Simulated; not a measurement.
Start of a relaxation of a (8,8) TiO2 nanotube:

```yaml
crystal:
  lattice:
    - [26.50000, 0.00000, 0.00000]
    - [0.00000, 26.50000, 0.00000]
    - [0.00000, 0.00000, 2.99000]
  atoms:
    - { symbol: O, position: [0.78997, 0.53818, 0.50000] }
    - { symbol: O, position: [0.69819, 0.55310, 0.00000] }
    - { symbol: Ti, position: [0.74883, 0.50000, 0.00000] }
    - { symbol: O, position: [0.66278, 0.62491, 0.50000] }
    - { symbol: Ti, position: [0.72989, 0.59522, 0.50000] }
    - { symbol: O, position: [0.75329, 0.64624, 0.00000] }
    - { symbol: O, position: [0.67805, 0.73203, 0.50000] }
    - { symbol: O, position: [0.60259, 0.67769, 0.00000] }
    - { symbol: Ti, position: [0.67595, 0.67595, 0.00000] }
    - { symbol: O, position: [0.52678, 0.70342, 0.50000] }
    - { symbol: Ti, position: [0.59522, 0.72989, 0.50000] }
    - { symbol: O, position: [0.57570, 0.78251, 0.00000] }
    - { symbol: O, position: [0.46182, 0.78997, 0.50000] }
    - { symbol: O, position: [0.44690, 0.69819, 0.00000] }
    - { symbol: Ti, position: [0.50000, 0.74883, 0.00000] }
    - { symbol: O, position: [0.37509, 0.66278, 0.50000] }
    - { symbol: Ti, position: [0.40478, 0.72989, 0.50000] }
    - { symbol: O, position: [0.35376, 0.75329, 0.00000] }
    - { symbol: O, position: [0.26797, 0.67805, 0.50000] }
    - { symbol: O, position: [0.32231, 0.60259, 0.00000] }
    - { symbol: Ti, position: [0.32405, 0.67595, 0.00000] }
    - { symbol: O, position: [0.29658, 0.52678, 0.50000] }
    - { symbol: Ti, position: [0.27011, 0.59522, 0.50000] }
    - { symbol: O, position: [0.21749, 0.57570, 0.00000] }
    - { symbol: O, position: [0.21003, 0.46182, 0.50000] }
    - { symbol: O, position: [0.30181, 0.44690, 0.00000] }
    - { symbol: Ti, position: [0.25117, 0.50000, 0.00000] }
    - { symbol: O, position: [0.33722, 0.37509, 0.50000] }
    - { symbol: Ti, position: [0.27011, 0.40478, 0.50000] }
    - { symbol: O, position: [0.24671, 0.35376, 0.00000] }
    - { symbol: O, position: [0.32195, 0.26797, 0.50000] }
    - { symbol: O, position: [0.39741, 0.32231, 0.00000] }
    - { symbol: Ti, position: [0.32405, 0.32405, 0.00000] }
    - { symbol: O, position: [0.47322, 0.29658, 0.50000] }
    - { symbol: Ti, position: [0.40478, 0.27011, 0.50000] }
    - { symbol: O, position: [0.42430, 0.21749, 0.00000] }
    - { symbol: O, position: [0.53818, 0.21003, 0.50000] }
    - { symbol: O, position: [0.55310, 0.30181, 0.00000] }
    - { symbol: Ti, position: [0.50000, 0.25117, 0.00000] }
    - { symbol: O, position: [0.62491, 0.33722, 0.50000] }
    - { symbol: Ti, position: [0.59522, 0.27011, 0.50000] }
    - { symbol: O, position: [0.64624, 0.24671, 0.00000] }
    - { symbol: O, position: [0.73203, 0.32195, 0.50000] }
    - { symbol: O, position: [0.67769, 0.39741, 0.00000] }
    - { symbol: Ti, position: [0.67595, 0.32405, 0.00000] }
    - { symbol: O, position: [0.70342, 0.47322, 0.50000] }
    - { symbol: Ti, position: [0.72989, 0.40478, 0.50000] }
    - { symbol: O, position: [0.78251, 0.42430, 0.00000] }
```

Computed with PBE (plane waves to 420 eV, PAW). Mesh 1×1×12. No spin polarisation, so a magnetic state wasn't tested. Periodic along z alone, with about 11 Å of vacuum beside it. A hypothetical model, rolled from the flat sheet. Fermi–Dirac width 0.02 eV. Atoms and the period are free.

Q: What does it relax into, and how much energy is released?

A: The free energy falls by 11.402 eV a period.

```yaml
crystal:
  lattice:
    - [26.50000, 0.00000, 0.00000]
    - [0.00000, 26.50000, 0.00000]
    - [0.00000, 0.00000, 3.00482]
  atoms:
    - { symbol: O, position: [0.78460, 0.53675, 0.50000] }
    - { symbol: O, position: [0.70827, 0.55536, 0.00000] }
    - { symbol: Ti, position: [0.75305, 0.49849, 0.00000] }
    - { symbol: O, position: [0.67123, 0.63085, 0.50000] }
    - { symbol: Ti, position: [0.73437, 0.59545, 0.50000] }
    - { symbol: O, position: [0.74888, 0.64285, 0.00000] }
    - { symbol: O, position: [0.67526, 0.72722, 0.50000] }
    - { symbol: O, position: [0.60812, 0.68641, 0.00000] }
    - { symbol: Ti, position: [0.68000, 0.67787, 0.00000] }
    - { symbol: O, position: [0.52855, 0.71360, 0.50000] }
    - { symbol: Ti, position: [0.59823, 0.73321, 0.50000] }
    - { symbol: O, position: [0.57497, 0.77699, 0.00000] }
    - { symbol: O, position: [0.46325, 0.78460, 0.50000] }
    - { symbol: O, position: [0.44464, 0.70827, 0.00000] }
    - { symbol: Ti, position: [0.50151, 0.75305, 0.00000] }
    - { symbol: O, position: [0.36915, 0.67123, 0.50000] }
    - { symbol: Ti, position: [0.40455, 0.73437, 0.50000] }
    - { symbol: O, position: [0.35715, 0.74888, 0.00000] }
    - { symbol: O, position: [0.27278, 0.67526, 0.50000] }
    - { symbol: O, position: [0.31359, 0.60812, 0.00000] }
    - { symbol: Ti, position: [0.32213, 0.68000, 0.00000] }
    - { symbol: O, position: [0.28640, 0.52855, 0.50000] }
    - { symbol: Ti, position: [0.26679, 0.59823, 0.50000] }
    - { symbol: O, position: [0.22301, 0.57497, 0.00000] }
    - { symbol: O, position: [0.21540, 0.46325, 0.50000] }
    - { symbol: O, position: [0.29173, 0.44464, 0.00000] }
    - { symbol: Ti, position: [0.24695, 0.50151, 0.00000] }
    - { symbol: O, position: [0.32877, 0.36915, 0.50000] }
    - { symbol: Ti, position: [0.26563, 0.40455, 0.50000] }
    - { symbol: O, position: [0.25112, 0.35715, 0.00000] }
    - { symbol: O, position: [0.32474, 0.27278, 0.50000] }
    - { symbol: O, position: [0.39188, 0.31359, 0.00000] }
    - { symbol: Ti, position: [0.32000, 0.32213, 0.00000] }
    - { symbol: O, position: [0.47145, 0.28640, 0.50000] }
    - { symbol: Ti, position: [0.40177, 0.26679, 0.50000] }
    - { symbol: O, position: [0.42503, 0.22301, 0.00000] }
    - { symbol: O, position: [0.53675, 0.21540, 0.50000] }
    - { symbol: O, position: [0.55536, 0.29173, 0.00000] }
    - { symbol: Ti, position: [0.49849, 0.24695, 0.00000] }
    - { symbol: O, position: [0.63085, 0.32877, 0.50000] }
    - { symbol: Ti, position: [0.59545, 0.26563, 0.50000] }
    - { symbol: O, position: [0.64285, 0.25112, 0.00000] }
    - { symbol: O, position: [0.72722, 0.32474, 0.50000] }
    - { symbol: O, position: [0.68641, 0.39188, 0.00000] }
    - { symbol: Ti, position: [0.67787, 0.32000, 0.00000] }
    - { symbol: O, position: [0.71360, 0.47145, 0.50000] }
    - { symbol: Ti, position: [0.73321, 0.40177, 0.50000] }
    - { symbol: O, position: [0.77699, 0.42503, 0.00000] }
```
